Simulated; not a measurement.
# The (0001) surface of CoSn in its 1x1 cell (cut with top plane 3 Co + Sn, bottom plane 2 Sn), outermost plane spacing 2.12 Å in the ideal cut

Computed with r2SCAN, at the PBE geometry (plane waves to 500 eV, PAW).

Slab: 18 atoms, Co9Sn9, 10.6 Å thick at the start; k 8x8x1, smearing 0.1 eV, dipole-corrected; single point; on the structure that PBE left under its start's symmetry; no spin (magnetic order not tried), no spin-orbit, no U.

```yaml
surface energy (mean of two unlike faces): 1.39 J/m^2
work_function_of_the_top_face: 4.69 eV
cost: very roughly 110 core-seconds
```
